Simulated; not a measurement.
## Step by step: formation energy of the neutral V_C in NbC (rock salt, Fm-3m)

Consider the formation energy of the neutral V_C in NbC (rock salt, Fm-3m). Reaction: 32 NbC (rock salt) → cell A + C (graphite).

A: a supercell of 64 sites of NbC (rock salt, Fm-3m) with one empty C site amid 6 Nb; spin state with PBE: run without spin.

Setting: static, neutral cells (PAW) whose structures rest at the PBE+D3(BJ) level. The program runs with its PAW set soft_1. Other levels take these structures. The lattices are those relaxed with PBE+D3(BJ), so at other levels the solids can be strained, which adds to the spread. Larger cells are relaxed from a start prepared with the learned potential CHGNet, on a coarser mesh till forces fall under 0.03 eV/Å, which some starts already meet. Mesh and cell size may move defect energies by 0.1 eV or more. The value holds for the reservoirs listed; other chemical potentials shift it. Cell A has symmetry Pm-3m and got no random move, so less symmetric positions, which may lie lower, weren't tried.

Total energies of the cells in eV, at zero smearing width. They compare only within one column; the weights balance every element.

| cell | atoms | weight | RPBE | PBEsol |
|---|---|---|---|---|
| A: NbC:V_C | 63 | +1 | -153745.74528 | -151541.88506 |
| C (graphite) | 4 | +1/4 | -1008.87321 | -986.75990 |
| NbC (rock salt) | 64 | −1 | -153997.14307 | -151788.03453 |

RPBE: (-153745.74528) + 1/4 × (-1008.87321) − (-153997.14307) = -0.821 eV.

PBEsol: (-151541.88506) + 1/4 × (-986.75990) − (-151788.03453) = -0.540 eV.

What follows from the RPBE value: The value above is the C-rich limit, with C (graphite) as reservoir. The host forms with -0.53 eV/atom at this level, so before it gives way to its other element Δμ(C) can go down to -0.53 × 2 = -1.06 eV (other compounds may narrow the range). The defect releases 1 C, so the C-poor limit is -0.82 + 1 × (-1.06) = -1.88 eV.
